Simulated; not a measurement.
**Worked sum: formation energy of AgW (P4/mmm) from the elements**

We look at the formation energy of AgW (P4/mmm) from the elements. Reaction: W (bcc) + Ag (fcc) → AgW (P4/mmm). Negative: the products are lower in energy. The value is per atom of the solid.

AgW (P4/mmm), 2 atoms in the cell; this is a structure built by hand that this text hasn't matched to a measured one; spin state with PBE: run without spin. Conventional cell: a = b = 2.6945 Å, c = 4.5553 Å, α = β = γ = 90.00°.

The program with PAW potentials; structures come from PBE relaxations, nuclei static, no net charge. The program runs with its default PAW set. Other levels take these structures. The lattices are those relaxed with PBE, so at other levels the solids can be strained, which adds to the spread. A dispersion term (D3(BJ), or D4 for r2SCAN) was computed beside these levels and is taken off wherever the name lacks it. The runs are scalar-relativistic, without spin-orbit coupling.

Total energies of the cells in eV, at zero smearing width. They compare only within one column; the weights balance every element.

```csv
cell,atoms,weight,PBE,PBEsol
AgW (P4/mmm),2,+1,-17973.98754,-17777.47145
W (bcc),1,−1,-10384.82305,-10256.55375
Ag (fcc),1,−1,-7590.55433,-7522.22165
```

PBE: (-17973.98754) − (-10384.82305) − (-7590.55433) = 1.390 eV; dividing by 2 atoms gives 0.69 eV/atom.

PBEsol: (-17777.47145) − (-10256.55375) − (-7522.22165) = 1.304 eV; dividing by 2 atoms gives 0.65 eV/atom.

What follows from the PBE value: A formula unit of AgW has 2 atoms, so it forms with 0.6949 × 2 = 1.390 eV, or 134.1 kJ/mol at 96.485 kJ/mol per eV.
